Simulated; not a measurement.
Voigt–Reuss–Hill shear modulus of B20 (FeSi-type) CoSi at several levels of theory

No measured shear modulus is given here.

```json
[
 {"level (code)": "LDA", "value (GPa)": "133", "cell (Å³/atom)": "10.29"},
 {"level (code)": "PBEsol", "value (GPa)": "111", "cell (Å³/atom)": "10.97"},
 {"level (code)": "r²SCAN", "value (GPa)": "114", "cell (Å³/atom)": "10.97"}
]
```

The crystal itself was run without spin with LDA, PBEsol, r²SCAN; a magnetic state was not tried in these runs. PBEsol and r²SCAN values are at the measured cell, where both levels are under a tension of about 9 GPa; LDA is at its own relaxed cell, free of stress. The gap between LDA and the other two therefore mixes the effect of the cell with that of the functional. Cutoffs differ between the levels. The program's density-functional and Hartree–Fock values are scalar-relativistic unless marked +SOC, with PAW data made under PBE.

The program is a first-principles code.
